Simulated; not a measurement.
Checking a run of the unnamed code on Rb2GaCuI6 (Fm-3m, 10 atoms in the cell). The aim is a self-consistent single point with DFT, PBE, plane waves, default PAW files.

Cell that was meant: a = 7.7441 Å, b = 7.7441 Å, c = 7.7441 Å, α = 60.00°, β = 60.00°, γ = 60.00°.

Part of the input:

Unnamed-code input:
```yaml
    - { symbol: I, position: [0.250900, 0.250900, 0.749100] }
    - { symbol: I, position: [0.749100, 0.749100, 0.250900] }
kpoints:
  mp_grid: { grid: [1, 1, 1] }
hamiltonian:
  xc: pbe
  pseudopotentials: { kind: paw }
```

Log, with long lists cut:

```
WARN basis.ecutwfc = 420 eV, the default
WARN dft: RAYON_NUM_THREADS=1 ignored (pool sized by the plan → 1); use --threads N
   [... lines left out ...]
Bands: 92, of which v1, the nominal top of the filled ones, is band 76 counted from 1 (75 counted from 0)
Symmetry: 48 space group operations
Space group: Fm-3m (ITA 225), of the structure as read, at distance tolerance 6.9e-5 Å
k-points: 1
Initial density: superposition of atomic densities (neutral atoms: chi_scale 0, normalization atom), corrected by the library's trained network
Initial wavefunctions: pseudopotential atomic-orbital guess
Eigensolver: davidson
Functional: x = pbe(κ = 0.804, μ = 0.2195149727645171), c = pbe(β = 0.06672455060314922)
SCF iter   1: F=—  HF=-62020.197694 eV  |F-HF|=—  |Δ(HF+E_count)|=         —  Δρ=2.97e-2  dr2=2.52e0  ethr=1.77e-3  ⟨swp⟩=6.0  Hψ=360  notcnv=0  defer=5
all-band conjugate gradients solve this SCF's bands
preconditioner: auto → LDOS
SCF iter   2: F=—  HF=-62020.044322 eV  |F-HF|=—  |Δ(HF+E_count)|=   1.53e-1  Δρ=2.27e-2  dr2=1.68e0  ethr=1.65e-3  ⟨swp⟩=4.0  Hψ=123  notcnv=0  defer=5
   [... lines left out ...]
SCF iter  11: F=—  HF=-62019.965898 eV  |F-HF|=—  |Δ(HF+E_count)|=   1.25e-6  Δρ=2.17e-5  dr2=9.68e-7  ethr=3.02e-9  ⟨swp⟩=2.0  Hψ=128  notcnv=0  defer=5
SCF iter  12: F=—  HF=-62019.965899 eV  |F-HF|=—  |Δ(HF+E_count)|=   3.02e-7  Δρ=1.20e-5  dr2=3.40e-7  ethr=6.37e-10  ⟨swp⟩=2.0  Hψ=164  notcnv=0  defer=5
SCF iter  13: F=-62019.965899 eV  HF=-62019.965899 eV  |F-HF|=4.41e-9  |Δ(HF+E_count)|=   4.43e-8  Δρ=1.96e-6  dr2=1.33e-8  ethr=6.58e-11  ⟨swp⟩=18.0  Hψ=606  notcnv=0
SCF 1 converged in 13 iterations: F = -62019.965899 eV  dr2 = 1.33e-8
Free energy (F): -62019.965899 eV
Internal energy: -62019.520162 eV  (E = F + TS)
E sigma→0 (E₀):  -62019.743030 eV
Entropy (-TS):   -0.445736 eV (-44.574 meV/atom)
Fermi energy:    7.138738 eV
--- Forces (eV/Å), atoms counted from 1 ---
  atom   1  Rb     0.00000000     0.00000000     0.00000000
  atom   2  Rb     0.00000000    -0.00000000    -0.00000000
  atom   3  Cu     0.00000000    -0.00000000     0.00000000
  atom   4  Ga    -0.00000000     0.00000000    -0.00000000
  atom   5  I      0.50425454     0.00000000     0.00000000
  atom   6  I     -0.50425454     0.00000000     0.00000000
  atom   7  I     -0.00000000     0.50425454    -0.00000000
   [... lines left out ...]
  atom  10  I     -0.00000000     0.00000000    -0.50425454
--- Stress (GPa, compression-positive) ---
       12.289270      -0.000000       0.000000
        0.000000      12.289270       0.000000
       -0.000000      -0.000000      12.289270
  P = ⅓ Tr σ = 12.2893 GPa (122.893 kbar)
  The stress holds the Pulay correction. Without it, at fixed plane waves, as pw.x and ABINIT print it: P = 12.2695 GPa
```

Question: Is anything amiss in this input, and did it matter?

Answer: The run is not sound. The fault is a single k-point for a small metallic cell. One k-point cannot sample the Fermi surface of a small cell. To fix it, use a converged k-point mesh. The run converged in 13 iterations without an error; against the sound input the free energy rises by 711 meV/atom, the pressure goes from 4.36 to 12.29 GPa and the largest force goes from 0.237 to 0.504 eV/Å.

The sound input it was made from differs as follows (other fixes are possible):
```diff
-  mp_grid: { grid: [1, 1, 1] }
+  mp_grid: { grid: [4, 4, 4] }
```

With that input, the run converged in 9 iterations: free energy E − TS (on the zero of these files) -62027.0733 eV; Fermi level (on the code's own zero) 6.95 eV; pressure 4.36 GPa; largest force (vector length) 0.237 eV/Å (DFT, PBE, plane waves, default PAW files).

On the sound input: the starting cell was generated: these elements placed on a structure prototype, without a prior relaxation; it need not be a known phase or ordering of this composition. Spin-orbit coupling is off. Spin polarisation is off. With a pressure of about 4 GPa the cell is away from its equilibrium volume at this level. The unnamed code's pressure includes its estimate of the finite-basis (Pulay) stress. The run gives no clean gap (levels at the Fermi energy touch, overlap or are partly filled at this smearing), which alone does not show that the compound is a metal.
